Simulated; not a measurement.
Start from ZnCu$_{2}$SnS$_{4}$ (space group I-4, No. 82).

```xyz
8
Lattice="-2.6587 2.6587 5.3215 2.6587 -2.6587 5.3215 2.6587 2.6587 -5.3215" Properties=species:S:1:pos:R:3 pbc="T T T"
Cu     0.0000     0.0000     0.0000
Cu     0.0000     2.6587     2.6608
Zn     2.6587     0.0000     2.6608
Sn     0.0000     0.0000     5.3215
S      1.4342    -1.3853     6.7086
S      1.2735     1.2246    -1.3870
S      1.2246     4.0440     1.3870
S      1.3853     1.4342     3.9345
```

Cartesian axes are those of the cell as printed.

The values are results of LDA, without spin-orbit coupling, not measurements.

The change: a pure shear with ε_xz = ε_zx = 0.0080; the atoms relax in the strained cell.

Problem. Predict the stress tensor and what it implies for the stiffness.

Solution. Stress of the strained cell less that of the base (GPa, compression positive):
```
   0.00    0.00   -0.76
   0.00    0.00    0.00
  -0.76    0.00    0.00
```

Then −Δσ/γ with γ = 2ε = 0.0160 gives relaxed-ion elastic constants: C55 ≈ 48 GPa.

Stability against distortions was not tested. The final runs are not spin-polarised.
